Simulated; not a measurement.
Given:

```yaml
crystal:
  lattice:
    - [3.91208, 0.00000, 0.00000]
    - [-1.95604, 3.38796, 0.00000]
    - [0.00000, 0.00000, 6.46036]
  atoms:
    - { symbol: Si, position: [0.33333, 0.66667, 0.00026] }
    - { symbol: Si, position: [0.66667, 0.33333, 0.50026] }
    - { symbol: Si, position: [0.33333, 0.66667, 0.37474] }
    - { symbol: Si, position: [0.66667, 0.33333, 0.87474] }
```

The numbers are results of r2SCAN with spin-orbit coupling, rigid bands (plane waves, PAW), not measurements. Condition of this run: hydrostatic pressure of -5.4 GPa (compression positive) (the target of the relaxation). How the cell was made: cell and atoms relaxed with PBEsol, then loaded as said.

### Question
What conductivity effective mass do dilute holes have at 300 K?

### Answer
0.39 (x), 0.39 (y), 0.59 (z) mₑ.

### Question
Predict the electron conductivity mass (n e² τ/σ) at 300 K, by direction if it differs.

### Answer
0.21 (x), 0.21 (y), 1.17 (z) mₑ.

### Question
And the band gap?

### Answer
0.71 eV at this level; semilocal functionals usually fall short of the measured gap.

Rigid bands, one relaxation time for all states, no polarons. Geometry: cell and atoms relaxed with PBEsol.

Si under load (space group P6_3/mmc) is not the form stable at room temperature and pressure; it is a metastable, high-pressure, high- or low-temperature or hypothetical form.
